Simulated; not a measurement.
# How the cohesive energy of TaS2 (R3m, No. 160, 3 atoms in the cell; start mp-10014; a measured phase of this formula has another space group) moves with the method

No measured value is used here.

| level (code) | value (eV/atom) | cell (Å³/atom) |
|---|---|---|
| LDA | ___ | 18.23 |
| PBE | 5.81 | 22.46 |
| PBEsol | 6.35 | 19.25 |
| PBE-D3(BJ) | 6.20 | 18.74 |
| HSE06 | 5.60 | 21.60 |

Q: Some entries are withheld; supply them.

A: 
- LDA, value (eV/atom): 6.92

Free atoms are spin-polarised, in the lowest state found; at levels without +SOC their spin–orbit coupling is left out. The Ta atom has three unpaired electrons at PBE and PBE-D3(BJ), as in its real ground state, but five at LDA, PBEsol and HSE06, so part of the change between these levels comes from the atom.  Density-functional levels without +SOC have no spin–orbit coupling, which shifts binding energies of heavy elements. LDA, PBE, PBEsol, PBE-D3(BJ), HSE06: the relaxation could not lower the start's symmetry, so the cell can be a saddle point above a distorted one. HSE06: the free atom's electronic state is in doubt. Each level is taken at its own relaxed cell. Cutoffs and k meshes differ between the levels. The program's density-functional and Hartree–Fock values are scalar-relativistic unless marked +SOC, with PAW data made under PBE.

A start named mp-… is a Materials Project structure, which need not be a measured phase.
